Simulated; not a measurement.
**A short convergence ladder for MgSe (Fm-3m, 2 atoms in the cell)**

```
CELL_PARAMETERS angstrom
      0.00000     2.74365     2.74365
      2.74365     0.00000     2.74365
      2.74365     2.74365     0.00000
ATOMIC_POSITIONS crystal
  Mg 0.00000 0.00000 0.00000
  Se 0.50000 0.50000 0.50000
```

Base method: LDA (PW92), PAW files made with PBE (plane waves).

Base settings: basis.ecutwfc = 30.9 Ry; kpoints.mp_grid.grid = 8 8 8; hamiltonian.xc = lda; hamiltonian.pseudopotentials = {kind: paw} (the program's default PAW files); scf.occupations.method = fermi_dirac; scf.occupations.width = 0.0015 Ry.

**The force threshold of a relaxation**

On MgSe (I4mm, 2 atoms in the cell): one atom moved by 0.15 angstrom.

In this ladder: relax = atoms.

The mesh stays at the base's, so the ladder's end is converged at best in this setting alone.

Only quantities that move along the ladder and can be compared are tabulated.

```tsv
relax.f_tol	free energy less the last step's (meV/atom)	largest force left (eV/Å)	relaxation steps
0.2 eV/Å	3.73	0.1735	2
0.1 eV/Å	0.00	0.0041	3
0.05 eV/Å	0.00	0.0041	3
0.03 eV/Å	0.00	0.0040	4
0.02 eV/Å	0.00	0.0040	4
0.01 eV/Å	0.00	0.0040	4
0.005 eV/Å	0.00	0.0040	4
0.002 eV/Å	0.00	0.0000	5
0.001 eV/Å	0.00	0.0001	5
```

Coarsest relax.f_tol that holds the largest force left within 0.005 eV/Å of the last step, with all finer ones: 0.1 eV/Å; the step before is off by 0.17 eV/Å.

Coarsest relax.f_tol that holds the free energy within 0.2 meV/atom of the last step, with all finer ones: 0.1 eV/Å; the step before is off by 3.7 meV/atom.

On the base run: the starting cell has typed, rounded lattice constants, without a prior relaxation at this level. Its lattice was rescaled by up to half a per cent. In the base run, with a pressure of about -3 GPa the cell is away from its equilibrium volume at this level.

Keys are those of the program.
